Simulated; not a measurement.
Band offset of BeTe/ZnSe (110) on GaAs by the potential line-up, from a (110) superlattice of 4 layers of BeTe and 10 of ZnSe (both in the zinc blende type), in-plane lattice that of GaAs; the cell holds Be4Te4Zn10Se10; the substrate's cell, relaxed on its own mesh, departs from cubic by 0.1 %. Offsets are the edge of ZnSe less that of BeTe.

Levels used, each named beside its values: PBE (plane waves to 420 eV, PAW); r2SCAN (plane waves to 500 eV, PAW); HSE06 (plane waves to 420 eV, PAW). Geometries and values that name no level are of the first. Scalar-relativistic, without spin–orbit coupling; with elements this heavy it can move edges by tenths of an eV. Its k-point mesh 6×4×1, Fermi–Dirac width 0.01 eV. HSE06 ran on meshes of its own (5×4×5); its edges and gaps are taken over the mesh and over extra points off it, mostly where PBE has its edges.

```tsv
quantity (eV)	BeTe	ZnSe
valence edge over the bulk's mean potential (HSE06)	0.420	0.721
conduction edge over the same (HSE06)	3.059	2.955
```

In the superlattice the mean electrostatic potential energy in ZnSe lies -1.059 eV against that in BeTe (PBE).

### Question
Work out the offsets and the type of alignment.

### Answer
Valence: 0.721 − (0.420) + (-1.059) = -0.758 eV. Conduction: 2.955 − (3.059) + (-1.059) = -1.163 eV. The junction is type II (staggered).
